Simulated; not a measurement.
A self-consistent single point of a (101) slab of TiC (cut from a parent of space group no. 225; 24 atoms in the cell) with the unnamed code.

Level of theory: PBE, PAW files (plane waves; the unnamed code).

```xyz
24
Lattice="4.3176 0.0000 0.0000 0.0000 6.1060 0.0000 0.0000 0.0000 21.6570" Properties=species:S:1:pos:R:3 pbc="T T T"
Ti     0.0000     3.8162     8.5314
Ti     2.1588     2.2897     7.0000
Ti     0.0000     0.7632     8.5314
Ti     2.1588     5.3427     7.0000
Ti     0.0000     0.7632    11.5942
Ti     2.1588     5.3427    10.0628
Ti     0.0000     3.8162    11.5942
Ti     2.1588     2.2897    10.0628
Ti     0.0000     3.8162    14.6570
Ti     2.1588     2.2897    13.1256
Ti     0.0000     0.7632    14.6570
Ti     2.1588     5.3427    13.1256
C      0.0000     5.3427     7.0000
C      2.1588     0.7632     8.5314
C      0.0000     2.2897     7.0000
C      2.1588     3.8162     8.5314
C      0.0000     2.2897    10.0628
C      2.1588     3.8162    11.5942
C      0.0000     5.3427    10.0628
C      2.1588     0.7632    11.5942
C      0.0000     5.3427    13.1256
C      2.1588     0.7632    14.6570
C      0.0000     2.2897    13.1256
C      2.1588     3.8162    14.6570
```

Reference input (self-consistent single point, DFT, PBE, plane waves, PAW files): kpoints.mp_grid.grid = 5 4 1; hamiltonian.xc = pbe; hamiltonian.pseudopotentials = {kind: paw} (the program's default PAW files); scf.occupations.method = cold; scf.occupations.width = 0.136 eV. This run's input differs from it in these lines:

Unnamed-code input:
```diff
@@ -31,3 +31,3 @@
 kpoints:
-  mp_grid: { grid: [5, 4, 1] }
+  mp_grid: { grid: [6, 5, 1] }
 hamiltonian:
@@ -36,3 +36,3 @@
 scf:
-  occupations: { method: cold, width: 0.136 }
+  occupations: { method: cold, width: 0.03 }
 output:
```

Log, with long lists cut:

```
SCF iter   1: F=—  HF=-33051.413804 eV  |F-HF|=—  |Δ(HF+E_count)|=         —  Δρ=1.34e-1  dr2=1.83e2  ethr=3.10e-3  ⟨swp⟩=7.9  Hψ=6708  notcnv=0  defer=72
all-band conjugate gradients solve this SCF's bands
preconditioner: auto → LDOS
SCF iter   2: F=—  HF=-33236.419473 eV  |F-HF|=—  |Δ(HF+E_count)|=    1.85e2  S|Δr|=    0.00e0  Δρ=4.68e-1  dr2=2.67e3  ethr=3.10e-3  ⟨swp⟩=9.3  Hψ=8736  notcnv=0  defer=206  recentre
   [... lines left out ...]
SCF iter  12: F=—  HF=-33014.320739 eV  |F-HF|=—  |Δ(HF+E_count)|=   1.44e-5  S|Δr|=    0.00e0  Δρ=2.31e-5  dr2=6.94e-6  ethr=8.73e-8  ⟨swp⟩=2.1  Hψ=1730  notcnv=0  defer=204
SCF iter  13: F=—  HF=-33014.320619 eV  |F-HF|=—  |Δ(HF+E_count)|=   1.20e-4  S|Δr|=    0.00e0  Δρ=1.03e-5  dr2=1.07e-6  ethr=3.61e-9  ⟨swp⟩=3.2  Hψ=2805  notcnv=0  defer=204
SCF iter  14: F=-33014.320619 eV  HF=-33014.320619 eV  |F-HF|=2.24e-9  |Δ(HF+E_count)|=   3.07e-8  S|Δr|=    0.00e0  Δρ=2.18e-6  dr2=3.29e-8  ethr=5.21e-11  ⟨swp⟩=21.2  Hψ=10441  notcnv=0
SCF 1 converged in 14 iterations: F = -33014.320619 eV  dr2 = 3.29e-8
Stability not checked (fill_not_monotonic)
Free energy (F): -33014.320619 eV
Internal energy: -33014.316681 eV  (E = F + TS)
E sigma→0 (E₀):  -33014.319306 eV
Entropy (-TS):   -0.003938 eV (-0.164 meV/atom)
Fermi energy:    4.272547 eV
--- Forces (eV/Å), atoms counted from 1 ---
  atom   1  Ti    -0.00000000    -0.00000000    -0.47374108
  atom   2  Ti     0.00000000    -0.00000000     2.35411465
  atom   3  Ti    -0.00000000    -0.00000000    -0.47374108
  atom   4  Ti     0.00000000    -0.00000000     2.35411465
   [... lines left out ...]
  atom  24  C     -0.00000000     0.00000000     0.53465130
--- Stress (GPa, compression-positive) ---
       -6.005605      -0.000000      -0.000000
       -0.000000       1.692100       0.000000
       -0.000000       0.000000      -2.705544
  P = ⅓ Tr σ = -2.3397 GPa (-23.397 kbar)
  The stress holds the Pulay correction. Without it, at fixed plane waves, as pw.x and ABINIT print it: P = -2.4338 GPa
```

The run converged in 14 iterations. Against the reference run the free energy rises by 2.8 meV/atom and the largest force goes from 2.304 to 2.354 eV/Å.

The starting cell comes from a database of computed structures (which also holds hypothetical and non-ambient phases and stackings), without a prior relaxation at this level. The slab is cut from that crystal, and its faces are unrelaxed. Its lattice was rescaled in the plane by a random factor within 2.5 % of one. Spin polarisation is off. Forces in this geometry exceed 1 eV/Å.

Cost on one core of a shared machine: roughly 40 s.
